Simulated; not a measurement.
Start of a relaxation of (Ru,Ir) alloy cell Ir7Ru (hexagonal close-packed start), prepared with a machine-learned potential:

```yaml
crystal:
  lattice:
    - [0.00044, -4.77848, -4.38966]
    - [-0.00044, 4.77848, -4.38966]
    - [5.51765, -0.00051, 4.38966]
  atoms:
    - { symbol: Ir, position: [0.58548, 0.41851, 0.25147] }
    - { symbol: Ir, position: [0.20613, 0.53912, 0.99848] }
    - { symbol: Ir, position: [0.70936, 0.04235, 0.99848] }
    - { symbol: Ir, position: [0.33137, 0.16472, 0.74989] }
    - { symbol: Ir, position: [0.45831, 0.79201, 0.50024] }
    - { symbol: Ir, position: [0.95823, 0.29193, 0.50024] }
    - { symbol: Ir, position: [0.08296, 0.91599, 0.25147] }
    - { symbol: Ir, position: [0.83517, 0.66852, 0.74989] }
    - { symbol: Ir, position: [0.54228, 0.20912, 0.50141] }
    - { symbol: Ir, position: [0.16641, 0.33318, 0.24959] }
    - { symbol: Ir, position: [0.66582, 0.83347, 0.24928] }
    - { symbol: Ir, position: [0.29245, 0.95895, 0.00139] }
    - { symbol: Ir, position: [0.41628, 0.58350, 0.74978] }
    - { symbol: Ru, position: [0.91662, 0.08192, 0.74854] }
    - { symbol: Ru, position: [0.04187, 0.70838, 0.50025] }
    - { symbol: Ir, position: [0.79126, 0.45833, 0.99958] }
```

Computed with PBE (plane waves to 420 eV, PAW). Scalar-relativistic, without spin–orbit coupling; the runs are not spin-polarised. Its k-point mesh 6×6×6, Fermi–Dirac width 0.05 eV.

Held fixed: nothing of the cell; free forces relaxed under 0.03 eV/Å.

Question: What does it relax into, and how much energy is released?

Answer: The energy falls by 0.045 eV, and the end has space group Cm, which the start had and the run cannot lower.

```yaml
crystal:
  lattice:
    - [0.00042, -4.75587, -4.42650]
    - [-0.00042, 4.75587, -4.42650]
    - [5.49110, -0.00048, 4.42650]
  atoms:
    - { symbol: Ir, position: [0.58488, 0.41746, 0.25044] }
    - { symbol: Ir, position: [0.20764, 0.54028, 0.99959] }
    - { symbol: Ir, position: [0.70930, 0.04195, 0.99959] }
    - { symbol: Ir, position: [0.33075, 0.16469, 0.74961] }
    - { symbol: Ir, position: [0.45816, 0.79197, 0.50040] }
    - { symbol: Ir, position: [0.95843, 0.29224, 0.50040] }
    - { symbol: Ir, position: [0.08298, 0.91556, 0.25044] }
    - { symbol: Ir, position: [0.83491, 0.66885, 0.74961] }
    - { symbol: Ir, position: [0.54299, 0.20780, 0.50079] }
    - { symbol: Ir, position: [0.16517, 0.33323, 0.24840] }
    - { symbol: Ir, position: [0.66912, 0.83430, 0.25342] }
    - { symbol: Ir, position: [0.28910, 0.95748, 0.99658] }
    - { symbol: Ir, position: [0.41580, 0.58330, 0.74909] }
    - { symbol: Ru, position: [0.91649, 0.08277, 0.74926] }
    - { symbol: Ru, position: [0.04120, 0.70959, 0.50079] }
    - { symbol: Ir, position: [0.79309, 0.45852, 0.00161] }
```
